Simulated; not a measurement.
A computed series for Re: thickness series

Consider Re in the hcp (Mg type) structure (space group P6_3/mmc, No. 194).

```xyz
2
Lattice="2.7751 0.0000 0.0000 -1.3876 2.4033 0.0000 0.0000 0.0000 4.4830" Properties=species:S:1:pos:R:3 pbc="T T T"
Re     0.0000     1.6022     3.3622
Re     1.3876     0.8011     1.1207
```

Cartesian axes are those of the cell as printed.

Free-standing slabs (1 atom(s) a layer) normal to the z axis with 15 Å of vacuum; in-plane cell held at bulk.

Calculations: PBE (PAW, spin-orbit coupling left out).

Notes on the quantities. excess energy per area of both faces: slab less bulk energy over the cell's area: twice a surface energy; uncertain by up to 0.2 J/m²; layer's space group: with vacuum.

```tsv
change	excess energy per area of both faces	shortest interatomic distance	layer's space group
base	–	5.207 bohr	–
1 layer	–	5.244 bohr	P6/mmm (No. 191)
2 layers	5.20 J/m²	4.904 bohr	P-3m1 (No. 164)
3 layers	5.8 J/m²	…	P-6m2 (No. 187)
4 layers	…	4.990 bohr	P-3m1 (No. 164)
5 layers	5.4 J/m²	…	P-6m2 (No. 187)
6 layers	…	4.993 bohr	P-3m1 (No. 164)
7 layers	5.4 J/m²	5.016 bohr	P-6m2 (No. 187)
```

Question: Some entries are withheld; estimate them.

Answer: 
- 3 layers, shortest interatomic distance: 5.099 bohr
- 4 layers, excess energy per area of both faces: 5.2 J/m²
- 5 layers, shortest interatomic distance: 5.039 bohr
- 6 layers, excess energy per area of both faces: 5.3 J/m²

The excess energy carries the mismatch between the slab's and the bulk's meshes. No phonon test of stability was made. The final runs are not spin-polarised.
